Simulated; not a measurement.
## 3 layers of PtTe2, started at antiparallel, no shift (PtTe2 octahedral (1T); facing Te atop Te, which symmetry holds and which is mostly a maximum against sliding)

All values below come from PBE+D3(BJ) (plane waves to 420 eV, PAW). Scalar-relativistic, without spin–orbit coupling; with elements this heavy it can move edges by tenths of an eV. Its k-point mesh 12×12×1, Fermi–Dirac width 0.05 eV. A dipole correction is on.

```
Item                                                                   Result
-----------------------------------------------------------  ----------------
gap between facing atomic planes                                 3.77, 3.78 Å
step of the vacuum level across the stack (top less bottom)           0.00 eV
work functions of the lower and upper faces                  4.30 and 4.30 eV
```

```yaml
crystal:
  lattice:
    - [3.97348, 0.00000, 0.00000]
    - [-1.98674, 3.44113, 0.00000]
    - [0.00000, 0.00000, 32.54000]
  atoms:
    - { symbol: Te, position: [0.66667, 0.33333, 0.25432] }
    - { symbol: Pt, position: [0.00000, 0.00000, 0.29775] }
    - { symbol: Te, position: [0.33333, 0.66667, 0.34081] }
    - { symbol: Te, position: [0.33333, 0.66667, 0.45680] }
    - { symbol: Pt, position: [0.00000, 0.00000, 0.49999] }
    - { symbol: Te, position: [0.66667, 0.33333, 0.54318] }
    - { symbol: Te, position: [0.66667, 0.33333, 0.65920] }
    - { symbol: Pt, position: [0.00000, 0.00000, 0.70227] }
    - { symbol: Te, position: [0.33333, 0.66667, 0.74569] }
```
